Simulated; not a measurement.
**Response to strain in GaN**

Consider GaN in the zinc blende structure (space group F-43m, No. 216; a = 4.4979 Å). Axes: x, y, z lie along the cube axes.

Strains are applied to the cell and any free atomic positions relax.

Computed with r2SCAN, PAW, 500 eV (without spin-orbit coupling).

Candidates:
(a) tensor shear ε_xy = +1.43 %
(b) tensor shear ε_xy = +1.71 %
(c) tensor shear ε_xy = +2.00 %
(d) tensor shear ε_xy = +0.29 %

Notes on the quantities. energy relative to the base: free energy F.

Task: Order them by energy relative to the base, highest first.

Result: (c) tensor shear ε_xy = +2.00 % (+9.2 meV/atom), (b) tensor shear ε_xy = +1.71 % (+6.7 meV/atom), (a) tensor shear ε_xy = +1.43 % (+4.7 meV/atom), (d) tensor shear ε_xy = +0.29 % (+0.2 meV/atom)

No phonon test of stability was made. This is not the structure that GaN has at room temperature and ambient pressure.
